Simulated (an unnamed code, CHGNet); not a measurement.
**CdS (wurtzite), pyramidal I {10-11} plane, cut in the gap of 0.67 Å between Cd and S layers, slip along 1/3<11-20>**

One fault in a tilted periodic cell of 20 layers (16.041 Å high, held); atoms relax along the normal alone, which with the held height raises the peaks somewhat. Slip vector 4.196 Å long. Levels: PBE (unnamed code, plane waves, PAW) and the machine-learned potential CHGNet 0.3.0.

Scalar-relativistic, no spin-orbit coupling.

```json
[
 {"fraction of slip": "0.000", "CHGNet γ (mJ/m²)": "0", "PBE γ (mJ/m²)": "0"},
 {"fraction of slip": "0.083", "CHGNet γ (mJ/m²)": "124", "PBE γ (mJ/m²)": "155"},
 {"fraction of slip": "0.167", "CHGNet γ (mJ/m²)": "360", "PBE γ (mJ/m²)": "?"},
 {"fraction of slip": "0.250", "CHGNet γ (mJ/m²)": "621", "PBE γ (mJ/m²)": "879"},
 {"fraction of slip": "0.333", "CHGNet γ (mJ/m²)": "834", "PBE γ (mJ/m²)": "?"},
 {"fraction of slip": "0.417", "CHGNet γ (mJ/m²)": "992", "PBE γ (mJ/m²)": "1460"},
 {"fraction of slip": "0.500", "CHGNet γ (mJ/m²)": "1050", "PBE γ (mJ/m²)": "1560"},
 {"fraction of slip": "0.583", "CHGNet γ (mJ/m²)": "992", "PBE γ (mJ/m²)": "1460"},
 {"fraction of slip": "0.667", "CHGNet γ (mJ/m²)": "834", "PBE γ (mJ/m²)": "?"},
 {"fraction of slip": "0.750", "CHGNet γ (mJ/m²)": "621", "PBE γ (mJ/m²)": "879"},
 {"fraction of slip": "0.833", "CHGNet γ (mJ/m²)": "360", "PBE γ (mJ/m²)": "?"},
 {"fraction of slip": "0.917", "CHGNet γ (mJ/m²)": "124", "PBE γ (mJ/m²)": "155"}
]
```

Problem. Complete the blanks.

Solution. 
- 0.167, PBE γ (mJ/m²): 507
- 0.333, PBE γ (mJ/m²): 1210
- 0.667, PBE γ (mJ/m²): 1210
- 0.833, PBE γ (mJ/m²): 507

At the PBE peak CHGNet gives 67 % of the PBE energy.
